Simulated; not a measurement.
Results of r²SCAN-D4 (plane waves, PAW) for HgBr (I4/mmm, No. 139).

Numerical settings: plane-wave cutoff 500 eV, 12×12×12 k mesh, gaussian smearing 0.02 eV, scalar-relativistic PAW data made under PBE.

Computed at the level's own relaxed cell.

Question: Give the computed volume per atom, equilibrium lattice constant a, lattice parameter c and band gap.

Answer: 
- volume per atom = 30.66 Å³/atom
- equilibrium lattice constant a = 4.666 Å
- lattice parameter c = 11.264 Å
- band gap = 2.34 eV (on the SCF k mesh)

Spin–orbit coupling is not included; with these elements it can move the gap by several tenths of an eV or more.

Static lattice: no zero-point or thermal effects.

The result took around 6 core-minutes (rough).
